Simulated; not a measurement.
Relaxed 32-atom cells of Zn(O,S) in the wurtzite type, of low symmetry and near-random order, with the end members in the same type and cell. The wurtzite type need not be the stable form of ZnS, so that mixing against the stable forms can cost more. Here −b is the interaction parameter Ω of a regular solution. Left out are ordered and sheared cells and those that changed their type; one cell stands for each fraction.

These are PBE (plane waves to 420 eV, PAW) values and carry that method's errors. Spin–orbit coupling is left out; PBE gaps are too small against experiment.

| cell | fraction of S | mixing enthalpy (meV a mixed site) |
|---|---|---|
| ZnO | 0 | 0 |
| Zn8O7S | 0.1250 | 101 |
| Zn4O3S | 0.2500 | 162 |
| Zn8O5S3 | 0.3750 | 198 |
| Zn2OS | 0.5000 | withheld |
| Zn8O3S5 | 0.6250 | 178 |
| Zn8OS7 | 0.8750 | 82 |
| ZnS | 1 | 0 |

Q: Fit y = y0 + (y1 − y0) x − b x (1 − x), with y0 and y1 the end rows to the rows shown by least squares, with x the second column and y the third, and predict the withheld row.

A: The fit gives b = -820, with a root-mean-square miss of 8.4 on the rows shown. At x = 0.5000 it predicts 205; the run gives 203, a miss of +2.
